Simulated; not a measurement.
**What Si → Ru does to TiSi2**

Start from TiSi₂ (space group Cmcm, No. 63; a = 3.527 Å, b = 13.517 Å, c = 3.565 Å).

Modification: full substitution Si → Ru; the structure is relaxed again.

The values are results of r2SCAN (PAW, without spin-orbit coupling), not measurements. Γ-centred 14×14×12 mesh, Fermi–Dirac width 0.05 eV, for the changed cell.

```json
{
  "volume_per_atom": "14.31 Å³ (base 14.16 Å³)",
  "density": "9.67 g/cm³ (base 4.07 g/cm³)",
  "space_group": "Cmcm (No. 63) (base Cmcm (No. 63))",
  "shortest_interatomic_distance": "2.644 Å (base 2.380 Å)",
  "band_gap": "zero (base zero)"
}
```

Final structure:

```
TiRu2
1.0
    1.79802    -6.04173     0.00000
    1.79802     6.04173     0.00000
    0.00000     0.00000     3.95178
Ru Ti
4 2
Direct
  0.91147   0.08853   0.25000
  0.08853   0.91147   0.75000
  0.24976   0.75024   0.25000
  0.75024   0.24976   0.75000
  0.58928   0.41072   0.25000
  0.41072   0.58928   0.75000
```

Cost of the whole job for the changed cell (relaxation, final SCF and bands): around 40 core-minutes (rough).

Whether these cells are dynamically stable was not tested. As relaxed here, TiRu2 is a hypothetical phase, not in the database extracts checked. The final runs are not spin-polarised. TiRu2 changed shape or symmetry markedly on relaxing and may have left the parent's structure type.
